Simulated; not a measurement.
The structure below is a hypothetical stacking of HfS2, with two layers a cell and the second shifted sideways; the usual one-layer cell is lower in energy. It was relaxed with plane-wave PAW DFT at the PBE-D3(BJ) level (unnamed code 420 eV), no spin-orbit coupling.

Space group P-3m1 (No. 164); a = 3.610 Å, b = 3.610 Å, c = 12.213 Å, α = 90.00°, β = 90.00°, γ = 120.00°

| atom | site | symmetry | x | y | z |
|---|---|---|---|---|---|
| S | 2c | 3m. | 0.0000 | 0.0000 | 0.1389 |
| Hf | 2d | 3m. | 0.6667 | 0.3333 | 0.2579 |
| S | 2d | 3m. | 0.3333 | 0.6667 | 0.3770 |

Task: Write out a cell with all atoms.

Result: 
```
HfS2
1.0
    3.61009     0.00000     0.00000
   -1.80505     3.12643     0.00000
    0.00000     0.00000    12.21299
S Hf
4 2
Cartesian
  0.00000   0.00000   1.69671
  0.00000   2.08429   4.60475
  1.80505   1.04214   7.60824
  0.00000   0.00000  10.51628
  1.80505   1.04214   3.15027
  0.00000   2.08429   9.06273
```
This is the conventional cell.

Relaxations keep the symmetry of their start, so a distortion to a lower symmetry or another phase is not found.
